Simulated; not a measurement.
**Pulling apart rock-salt TaC on a (100) plane**

A periodic column of 12 atoms of rock-salt TaC on a (100) plane, 13.4 Å high with a cross-section of 10.02 Å², is opened rigidly by δ between two planes (CTa and CTa) that lie 2.24 Å apart in the crystal; no atom relaxes. E is the energy per area over the closed crystal. It reaches 3.83 J/m² at δ = 3.5 Å and 3.879 J/m² at 7 Å, which is taken as W, the work of separation into unrelaxed faces. Rose's binding relation, made for metals, has E = W·[1 - (1 + t)·exp(-t)] with t = δ/λ, so each row gives a t, and t should be a line through zero in δ. At large t a small error in W moves t much: 1 % in W is about 0.05 at t = 3. Computed with PBE (plane waves to 420 eV, PAW). All rows share a 13×13×3 k mesh and Fermi-Dirac smearing of 0.1 eV (energies taken to zero smearing), without spin polarisation or spin-orbit coupling.

```
δ (Å)     t  E (J/m²)
-----  ----  --------
0.30   0.74     0.652
0.45   1.11     1.175
0.60   1.47     1.678
0.80   1.95     2.246
1.00   2.39     2.676
1.70      ?         ?
```

Fit t of the 5 rows that show it with a straight line. With u = δ - 0.63, the rows have u = -0.33000, -0.18000, -0.03000, 0.17000, 0.37000. Means: u 0, t 1.532. About the means, the sum of products is 0.72770 and the sum of squares of u is 0.30800; the slope is their ratio. Least squares gives t = 1.532 + 2.363·u. Residuals (row less fit): -0.012, 0.003, 0.009, 0.016, -0.016; standard error 0.016 (degrees of freedom: 3). The slope gives λ = 0.42 Å, and the line's value at δ = 0 is 0.04, where the relation has zero. The relation's largest opening stress is W/(e·λ) = 3.879/(2.718 × 0.42) × 10 = 34 GPa; the steepest step between computed openings has 35 GPa.

Q: Estimate the missing t (δ = 1.70); what did the run itself give?

A: u = 1.07000, so t = 1.532 + 2.363 × 1.07000 = 4.060. The calculation gives 3.66, 0.400 below the prediction (13.7 % of the range of t in the table). The row lies outside the fitted rows, so this is an extrapolation.

 Openings of 0.15, 1.3, 2.2 and 2.8 Å were run too and aren't shown. Only series are tabulated where E rises all the way to W of 0.6 J/m² or more and the shown t lie near a line through zero, so the table doesn't show how often the relation holds.

In energy, the predicted t means E = 3.879 × [1 - (1 + 4.06)·exp(-4.06)] = 3.54 J/m², against 3.42 J/m² from the run.

Each row is one calculation, so residuals can be the form's limits or numerical noise.
